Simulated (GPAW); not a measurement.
# Short convergence ladders for TiAl (P4/mmm, 2 atoms in the cell)

```xyz
2
Lattice="2.8441 0.0000 0.0000 0.0000 2.8441 0.0000 0.0000 0.0000 4.0903" Properties=species:S:1:pos:R:3 pbc="T T T"
Ti     0.0000     0.0000     0.0000
Al     1.4221     1.4221     2.0452
```

Base method: PBE, GPAW PAW datasets PBE (gpaw-data 1.0.1) (plane waves; GPAW).

Base settings: mode = pw; ecut = 800 eV; xc = PBE; kpts = 5 5 4; mesh shift (steps) = 0 0 0; occupations.name = methfessel-paxton; occupations.width = 0.1 eV; occupations.order = 0; nbands = -6; convergence.density = 1e-05 e/electron.

The count of work is k-points × plane waves × bands × iterations; it is no time. 

**The force threshold of a relaxation**

On TiAl (P4mm, 2 atoms in the cell): one atom moved by 0.15 angstrom.

In this ladder: optimizer = BFGS.

The mesh stays at the base's, so the ladder's end is converged at best in this setting alone.

Only quantities that move along the ladder and can be compared are tabulated.

```tsv
fmax	free energy less the last step's (meV/atom)	largest force left (eV/Å)	relaxation steps
0.2 eV/Å	0.18	0.0625	2
0.1 eV/Å	0.18	0.0625	2
0.05 eV/Å	0.00	0.0057	3
0.03 eV/Å	0.00	0.0057	3
0.02 eV/Å	0.00	0.0057	3
0.005 eV/Å	0.00	0.0003	4
0.001 eV/Å	0.00	0.0003	4
```

Coarsest fmax that holds the largest force left within 0.005 eV/Å of the last step, with all finer ones: 0.005 eV/Å; the step before is off by 0.0054 eV/Å.

Coarsest fmax that holds the free energy within 0.05 meV/atom of the last step, with all finer ones: 0.05 eV/Å; the step before is off by 0.18 meV/atom.

**The size of a vacancy's supercell**

On TiAl (P4/mmm, 4 atoms in the cell), and larger cells.

Steps: 2 x 1 x 1 supercell, one Al atom taken out, nothing relaxed; 2 x 2 x 1 supercell, one Al atom taken out, nothing relaxed; and so on, with the mesh thinned in proportion.

Only quantities that move along the ladder and can be compared are tabulated.

```csv
atoms,energy of the cell with the vacancy less the whole one (holds the removed atom on the program's zero: only its change counts) (eV),count of work / last
4,6.512,0.055
8,6.714,0.15
24,6.608,1.0
```

Smallest size that holds the energy of the cell with the vacancy less the whole one (holds the removed atom on the program's zero: only its change counts) within 0.05 eV: not settled: the last two steps still differ by 0.11 eV, over half the tolerance, so the ladder does not show it.

On the base run: the starting cell has typed, rounded lattice constants, without a prior relaxation at this level. Its lattice was rescaled by up to half a per cent. Spin polarisation is off. Without a gap this mesh is coarse (it stands for a supercell whose shortest vector is 14 Å).

Left out of this page: 1 run of the series outside the window shown, repeating another row's setting, or not comparable.
